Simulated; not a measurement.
Consider BN in the zinc blende structure (space group F-43m, No. 216; a = 3.606 Å).

Modification: every lattice vector is stretched by 0.88 %, atoms relaxed at fixed cell.

Levels (PAW): PBEsol (420 eV, no spin-orbit coupling); r2SCAN (500 eV, without spin-orbit coupling); HSE06 (420 eV, spin-orbit coupling left out).

At the geometry relaxed with PBEsol, these levels gave the following band gaps, in shuffled order: (a) 5.76 eV, (b) 4.97 eV, (c) 4.27 eV.

### Question
Match each gap to its level.

### Answer
(a) HSE06; (b) r2SCAN; (c) PBEsol.

Single points use the geometry relaxed with PBEsol. HSE06 was sampled on its mesh, a few special points and the semilocal edge points, so its gap is an upper bound. The cells carry an imposed strain or load. No phonon test of stability was made.
